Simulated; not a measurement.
A 65-atom cell of Li interstitial in 3C silicon carbide, charge +1, off equilibrium (a step of a relaxation). The numbers are results of PBE, PAW (plane waves to 420 eV), not measurements. 2×2×2 shifted k-points, no spin polarisation. The relaxation began from host sites, with small random moves. Other starts of this defect can end lower.

```
65
Lattice="8.760 0.000 0.000 0.000 0.000 -8.760 0.000 8.760 0.000" Properties=species:S:1:pos:R:3 pbc="T T T"
Si    -0.044    -0.056     0.009
Si    -0.025     2.247    -2.256
Si     2.207     2.247     0.018
Si     2.210    -0.049    -2.222
C      1.092     3.240    -1.066
C      1.103     1.116    -3.272
C      3.227     1.085    -1.072
C      3.285     3.268    -3.289
Si    -0.028     4.353     0.001
Si     0.005     6.565    -2.208
Si     2.188     6.558    -0.002
Si     2.194     4.401    -2.188
C      1.070     7.699    -1.104
C      1.088     5.481    -3.267
C      3.267     5.478    -1.100
C      3.325     7.637    -3.307
Si    -0.038     0.005    -4.396
Si    -0.003     2.177    -6.595
Si     2.184     2.166    -4.364
Si     2.173     0.006    -6.581
C      1.099     3.282    -5.483
C      1.083     1.107    -7.686
C      3.273     1.109    -5.463
C      3.331     3.330    -7.643
Si     0.004     4.390    -4.406
Si     0.000     6.552    -6.569
Si     2.177     6.558    -4.403
Si     2.188     4.388    -6.561
C      1.092     7.665    -5.486
C      1.100     5.477    -7.672
C      3.287     5.475    -5.475
C      3.286     7.683    -7.691
Si     4.344     0.002     0.000
Si     4.369     2.203    -2.224
Si     6.594     2.182    -0.009
Si     6.562     0.016    -2.186
C      5.461     3.288    -1.101
C      5.461     1.108    -3.281
C      7.671     1.093    -1.084
C      7.628     3.299    -3.318
Si     4.373     4.380     0.004
Si     4.381     6.573    -2.199
Si     6.563     6.567     0.005
Si     6.545     4.388    -2.188
C      5.469     7.661    -1.093
C      5.473     5.478    -3.293
C      7.662     5.466    -1.100
C      7.659     7.679    -3.306
Si     4.376     0.001    -4.386
Si     4.387     2.188    -6.569
Si     6.562     2.195    -4.385
Si     6.546    -0.004    -6.568
C      5.486     3.291    -5.481
C      5.473     1.098    -7.668
C      7.669     1.084    -5.476
C      7.646     3.274    -7.684
Si     4.390     4.386    -4.397
Si     4.384     6.567    -6.567
Si     6.566     6.574    -4.381
Si     6.569     4.378    -6.585
C      5.459     7.665    -5.475
C      5.472     5.467    -7.669
C      7.653     5.471    -5.481
C      7.613     7.616    -7.644
Li     1.138     1.101    -1.130
```

Q: Which atoms (counted from 1) feel the largest forces, and how much energy is released by the end of this relaxation?

A: 
```csv
atom,Fx,Fy,Fz,size (eV/Å)
Si3,2.36,1.51,2.72,3.90
Si4,2.23,-1.88,-2.19,3.64
Si1,-1.80,-1.14,2.16,3.03
Si2,-1.92,1.18,-0.92,2.44
C24,-1.06,-0.85,-0.22,1.38
```
Relaxation lowers the energy by 0.89 eV.
